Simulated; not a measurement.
Start of a relaxation of zinc blende GaP, (001) cell, strained to InP (held in plane at the lattice of InP):

```xyz
4
Lattice="4.2147 0.0000 0.0000 0.0000 4.2147 0.0000 0.0000 0.0000 5.1913" Properties=species:S:1:pos:R:3 pbc="T T T"
Ga     0.0000     0.0000     0.0000
P      2.1074     0.0000     1.2978
Ga     2.1074     2.1074     2.5957
P      0.0000     2.1074     3.8935
```

These are PBE (plane waves to 420 eV, PAW) values and carry that method's errors. Spin–orbit coupling is left out. Its k-point mesh 7×7×6, Fermi–Dirac width 0.01 eV.

Held fixed: cell quantities a, b, angles; free forces relaxed under 0.01 eV/Å.

Problem. What does it relax into, and how much energy is released?

Solution. The energy falls by 0.006 eV, and the end has space group I-4m2, which the start had and the run cannot lower.

```xyz
4
Lattice="4.2147 0.0000 0.0000 0.0000 4.2147 0.0000 0.0000 0.0000 5.1025" Properties=species:S:1:pos:R:3 pbc="T T T"
Ga     0.0000     0.0000     0.0000
P      2.1074     0.0000     1.2756
Ga     2.1074     2.1074     2.5512
P      0.0000     2.1074     3.8269
```
